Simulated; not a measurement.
Cell and atoms of molten Ge30Sb15Te33: The frame is taken from the liquid, at a set temperature of 1100 K (mean kinetic temperature of the stretch 1105 K), run with the CHGNet potential and a short-range wall. The volume is set by the preparation, not predicted. It is a model cell: composition and starting density were chosen by hand, and all elements were melted together. Levels lie close to the Fermi energy in this frame, and no moments were tried. The stretch lasted under a few ps.

```
Ge10Sb5Te11
1.0
   13.11065     0.00000     0.00000
    0.00000    13.11065     0.00000
    0.00000     0.00000    13.11065
Ge Sb Te
30 15 33
Direct
  0.77726   0.94727   0.76087
  0.63975   0.38088   0.45227
  0.25614   0.57859   0.87016
  0.28043   0.23552   0.60973
  0.03362   0.52170   0.21861
  0.90994   0.17944   0.34744
  0.52369   0.02598   0.40437
  0.87281   0.25204   0.98082
  0.72947   0.12018   0.62362
  0.45233   0.49754   0.34197
  0.29450   0.78131   0.00763
  0.62442   0.67152   0.09826
  0.60837   0.38856   0.90396
  0.60355   0.64187   0.50437
  0.58607   0.25637   0.01687
  0.32293   0.72817   0.21590
  0.49125   0.64749   0.24250
  0.38577   0.78004   0.54686
  0.35905   0.11814   0.36327
  0.79935   0.61107   0.15620
  0.82788   0.76019   0.34249
  0.83511   0.21373   0.50511
  0.52646   0.03927   0.78774
  0.74293   0.00604   0.09117
  0.10670   0.60311   0.77030
  0.95441   0.31940   0.18680
  0.15571   0.08680   0.34915
  0.05278   0.15974   0.94058
  0.21878   0.23686   0.21563
  0.48016   0.35144   0.14925
  0.88188   0.40347   0.47364
  0.94847   0.98040   0.89096
  0.58104   0.78810   0.88099
  0.68644   0.96559   0.51635
  0.18638   0.87032   0.84174
  0.30052   0.35684   0.98805
  0.10468   0.07785   0.56132
  0.47947   0.27606   0.40381
  0.07857   0.82605   0.02553
  0.76711   0.58397   0.37815
  0.20572   0.00436   0.13836
  0.47690   0.51412   0.61727
  0.78207   0.63407   0.65540
  0.91519   0.11327   0.13719
  0.01168   0.41333   0.01969
  0.27138   0.43877   0.62759
  0.96628   0.12539   0.71224
  0.47097   0.25384   0.84078
  0.49023   0.92695   0.01544
  0.11418   0.36704   0.85811
  0.08239   0.64805   0.36500
  0.55387   0.87395   0.24289
  0.64084   0.77934   0.63381
  0.71303   0.11517   0.91474
  0.05185   0.88798   0.68900
  0.22247   0.12606   0.78804
  0.94540   0.47753   0.67053
  0.78756   0.73468   0.88438
  0.33727   0.89672   0.29479
  0.42360   0.56211   0.04548
  0.05458   0.90174   0.24551
  0.33932   0.74679   0.74986
  0.70513   0.42637   0.11488
  0.65128   0.16497   0.19706
  0.13402   0.32338   0.52006
  0.86872   0.99205   0.37831
  0.80814   0.80604   0.12365
  0.00411   0.64697   0.93539
  0.43897   0.99223   0.58823
  0.37559   0.16625   0.08517
  0.81178   0.39292   0.84664
  0.18703   0.83887   0.49078
  0.89477   0.77110   0.53818
  0.53765   0.23975   0.63414
  0.26194   0.40524   0.33955
  0.20871   0.53401   0.10662
  0.30463   0.62034   0.45419
  0.54405   0.57444   0.80985
```

Method: PBE-D3(BJ), scalar-relativistic without spin-orbit coupling, PAW (unnamed code default set, large-core Te) (plane waves to 420 eV). Sampling: one k-point at (1/4, 1/4, 1/4); Fermi-Dirac width 0.1 eV; no spin polarisation, though the count of electrons is odd. One k-point is coarse where levels lie close to the Fermi energy, as here: forces can move by some tenths of an eV/Å on a denser mesh.

### Question
What static pressure (without the ions' kinetic part) does the frame have on this sampling and cutoff?

### Answer
2.83 GPa

### Question
What forces act on the atoms?

### Answer

| atom | Fx | Fy | Fz |
|---|---|---|---|
| Ge1 | -0.12 | 0.10 | 0.37 |
| Ge2 | 0.58 | 0.74 | 0.36 |
| Ge3 | 1.17 | -0.18 | 0.72 |
| Ge4 | 1.57 | -1.35 | 0.68 |
| Ge5 | -0.57 | 0.34 | 0.64 |
| Ge6 | 1.04 | 0.44 | -1.05 |
| Ge7 | 0.66 | 0.12 | -0.52 |
| Ge8 | -0.10 | -0.27 | -0.31 |
| Ge9 | -0.29 | 0.77 | 1.66 |
| Ge10 | -0.10 | -0.80 | 0.80 |
| Ge11 | 0.53 | -0.28 | 0.63 |
| Ge12 | -0.46 | 0.15 | -0.36 |
| Ge13 | 1.26 | 2.38 | -1.21 |
| Ge14 | -0.66 | -0.95 | -1.32 |
| Ge15 | 0.27 | -1.84 | 1.84 |
| Ge16 | -1.00 | -1.98 | -0.96 |
| Ge17 | 0.78 | 0.68 | -0.75 |
| Ge18 | 0.15 | 0.78 | 0.34 |
| Ge19 | -0.82 | -0.09 | -0.03 |
| Ge20 | 0.73 | -1.77 | 0.52 |
| Ge21 | 0.60 | 1.41 | 0.00 |
| Ge22 | -0.31 | 0.38 | 0.96 |
| Ge23 | 0.34 | -0.29 | 0.48 |
| Ge24 | -0.78 | 0.40 | -0.01 |
| Ge25 | -1.05 | 0.27 | -1.27 |
| Ge26 | -0.16 | -0.36 | 0.97 |
| Ge27 | -0.15 | 0.18 | -0.27 |
| Ge28 | 0.01 | -0.33 | 0.15 |
| Ge29 | -0.63 | -0.06 | -0.06 |
| Ge30 | -0.04 | 0.47 | 0.62 |
| Sb31 | 0.49 | 0.68 | -0.25 |
| Sb32 | 0.19 | -0.35 | 0.02 |
| Sb33 | -0.55 | 0.15 | -0.12 |
| Sb34 | 0.41 | -0.58 | -1.38 |
| Sb35 | 1.15 | 1.08 | -0.02 |
| Sb36 | 0.04 | 0.13 | -0.17 |
| Sb37 | 0.63 | -0.37 | -0.34 |
| Sb38 | -0.39 | -0.27 | -0.35 |
| Sb39 | -0.41 | 0.17 | 0.57 |
| Sb40 | -0.74 | -1.69 | -0.30 |
| Sb41 | 0.29 | 0.36 | -0.64 |
| Sb42 | 0.61 | -0.07 | -0.45 |
| Sb43 | 0.73 | -1.41 | 0.64 |
| Sb44 | 0.68 | -0.51 | -0.11 |
| Sb45 | -0.90 | 1.17 | 0.85 |
| Te46 | 0.31 | 0.96 | 1.43 |
| Te47 | -1.23 | 1.32 | 0.44 |
| Te48 | -1.62 | -0.63 | -0.40 |
| Te49 | -0.18 | 0.69 | -0.16 |
| Te50 | 1.11 | -0.31 | -2.29 |
| Te51 | -0.26 | 0.07 | 0.08 |
| Te52 | 0.38 | 0.02 | 0.36 |
| Te53 | -1.95 | 2.44 | 1.17 |
| Te54 | -0.06 | -0.56 | -0.72 |
| Te55 | -0.83 | -0.82 | -0.65 |
| Te56 | 0.41 | -0.12 | -0.16 |
| Te57 | 0.57 | -0.36 | -0.05 |
| Te58 | 0.83 | -0.02 | -0.20 |
| Te59 | -0.12 | 2.02 | 0.97 |
| Te60 | 1.24 | -0.05 | 0.20 |
| Te61 | -0.51 | -0.12 | 0.62 |
| Te62 | 0.71 | -0.16 | -0.33 |
| Te63 | 0.27 | 0.11 | 0.26 |
| Te64 | 0.06 | -0.01 | 0.47 |
| Te65 | -2.57 | -0.50 | -1.43 |
| Te66 | -0.45 | -1.03 | 0.42 |
| Te67 | 0.28 | 0.75 | -0.54 |
| Te68 | -0.70 | -0.63 | 0.12 |
| Te69 | -0.61 | -0.22 | 0.19 |
| Te70 | -0.09 | -0.33 | 0.39 |
| Te71 | -0.27 | 0.11 | -0.22 |
| Te72 | -0.08 | 0.37 | 0.20 |
| Te73 | 0.60 | 0.35 | 0.17 |
| Te74 | 0.36 | 0.30 | -0.97 |
| Te75 | -0.07 | -0.02 | -0.75 |
| Te76 | -0.21 | 0.08 | -0.09 |
| Te77 | -0.12 | -0.70 | -0.44 |
| Te78 | 0.13 | -0.61 | 0.38 |
(forces in eV/Å)
